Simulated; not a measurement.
```yaml
crystal:
  lattice:
    - [3.99873, 0.00000, 0.00000]
    - [-1.99936, 3.46300, 0.00000]
    - [0.00000, 0.00000, 49.17763]
  atoms:
    - { symbol: Be, position: [0.00000, 0.00000, 0.99997] }
    - { symbol: Te, position: [0.00000, 0.00000, 0.05010] }
    - { symbol: Be, position: [0.66667, 0.33333, 0.06686] }
    - { symbol: Te, position: [0.66667, 0.33333, 0.11666] }
    - { symbol: Be, position: [0.33333, 0.66667, 0.13332] }
    - { symbol: Te, position: [0.33333, 0.66667, 0.18316] }
    - { symbol: Be, position: [0.00000, 0.00000, 0.19989] }
    - { symbol: Te, position: [0.00000, 0.00000, 0.25003] }
    - { symbol: Be, position: [0.33333, 0.66667, 0.26678] }
    - { symbol: Te, position: [0.33333, 0.66667, 0.31657] }
    - { symbol: Be, position: [0.66667, 0.33333, 0.33330] }
    - { symbol: Te, position: [0.66667, 0.33333, 0.38343] }
    - { symbol: Be, position: [0.33333, 0.66667, 0.40019] }
    - { symbol: Te, position: [0.33333, 0.66667, 0.44999] }
    - { symbol: Be, position: [0.00000, 0.00000, 0.46665] }
    - { symbol: Te, position: [0.00000, 0.00000, 0.51649] }
    - { symbol: Be, position: [0.66667, 0.33333, 0.53323] }
    - { symbol: Te, position: [0.66667, 0.33333, 0.58336] }
    - { symbol: Be, position: [0.00000, 0.00000, 0.60012] }
    - { symbol: Te, position: [0.00000, 0.00000, 0.64990] }
    - { symbol: Be, position: [0.33333, 0.66667, 0.66663] }
    - { symbol: Te, position: [0.33333, 0.66667, 0.71677] }
    - { symbol: Be, position: [0.00000, 0.00000, 0.73353] }
    - { symbol: Te, position: [0.00000, 0.00000, 0.78332] }
    - { symbol: Be, position: [0.66667, 0.33333, 0.79998] }
    - { symbol: Te, position: [0.66667, 0.33333, 0.84982] }
    - { symbol: Be, position: [0.33333, 0.66667, 0.86656] }
    - { symbol: Te, position: [0.33333, 0.66667, 0.91670] }
    - { symbol: Be, position: [0.66667, 0.33333, 0.93345] }
    - { symbol: Te, position: [0.66667, 0.33333, 0.98323] }
```

All values below come from PBE (plane waves to 420 eV, PAW). Scalar-relativistic, without spin–orbit coupling; with elements this heavy it can move edges by tenths of an eV. Its k-point mesh 9×9×1, Fermi–Dirac width 0.01 eV.

Task: Which polytype is this, and how does it compare with the cubic form?

Result: BeTe 15R (hcchc), stacking ACBABCBACABACBC, hexagonality 40 %, space group R3m (a stacking that need not occur in nature); +1.5 meV/atom against 3C, layer spacing over a = 0.8199 (ideal 0.8165).
